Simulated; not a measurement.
A computed series for SiC: response to strain

The parent structure is SiC (space group P6_3mc, No. 186).

```xyz
8
Lattice="3.0941 0.0000 0.0000 -1.5471 2.6796 0.0000 0.0000 0.0000 10.1293" Properties=species:S:1:pos:R:3 pbc="T T T"
Si     0.0000     0.0000     0.0031
Si     0.0000     0.0000     5.0678
Si     1.5471     0.8932     7.5995
Si     0.0000     1.7864     2.5349
C      0.0000     0.0000     8.2336
C      0.0000     0.0000     3.1690
C      1.5471     0.8932     5.6948
C      0.0000     1.7864     0.6302
```

Cartesian axes are those of the cell as printed.

Strains are applied to the cell and any free atomic positions relax.

Level of theory: PBE (PAW; 420 eV plane waves; without spin-orbit coupling).

Notes on the quantities. energy relative to the base: free energy F; pressure: mean of the normal stresses, compression positive.

```tsv
variant	energy relative to the base	smallest direct gap	shortest interatomic distance	pressure	band gap
base	0 meV/atom	3.34 eV	3.578 bohr	0.00 GPa	2.22 eV
isotropic strain −1.75 %	+20 meV/atom	3.36 eV	3.515 bohr	12.52 GPa	2.23 eV
isotropic strain +0.29 %	+0.5 meV/atom	3.34 eV	3.588 bohr	-1.82 GPa	2.22 eV
tensor shear ε_yz = −0.20 %	+0.1 meV/atom	3.34 eV	3.575 bohr	0.00 GPa	2.22 eV
```

Stability against distortions was not tested.
